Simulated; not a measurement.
A structure of Ir 6H (hchhhc) (a stacking that need not occur in nature) off equilibrium:

```yaml
crystal:
  lattice:
    - [2.73711, 0.00000, 0.00000]
    - [-1.36855, 2.37040, 0.00000]
    - [0.00000, 0.00000, 13.40903]
  atoms:
    - { symbol: Ir, position: [0.00000, 0.00000, 0.00000] }
    - { symbol: Ir, position: [0.66667, 0.33333, 0.16667] }
    - { symbol: Ir, position: [0.33333, 0.66667, 0.33333] }
    - { symbol: Ir, position: [0.66667, 0.33333, 0.50000] }
    - { symbol: Ir, position: [0.33333, 0.66667, 0.66667] }
    - { symbol: Ir, position: [0.66667, 0.33333, 0.83333] }
```

Level of theory: PBE (plane waves to 420 eV, PAW). No spin–orbit coupling. Its k-point mesh 21×21×4, Fermi–Dirac width 0.05 eV.

**Question.** What forces act on the atoms (eV/Å, in the order given), and what is the pressure?

**Answer.** 
| atom | Fx | Fy | Fz |
|---|---|---|---|
| Ir1 | 0.000 | 0.000 | 0.000 |
| Ir2 | 0.000 | 0.000 | 0.139 |
| Ir3 | 0.000 | 0.000 | -0.233 |
| Ir4 | 0.000 | 0.000 | 0.000 |
| Ir5 | 0.000 | 0.000 | 0.233 |
| Ir6 | 0.000 | 0.000 | -0.139 |

Pressure: 0.98 GPa.
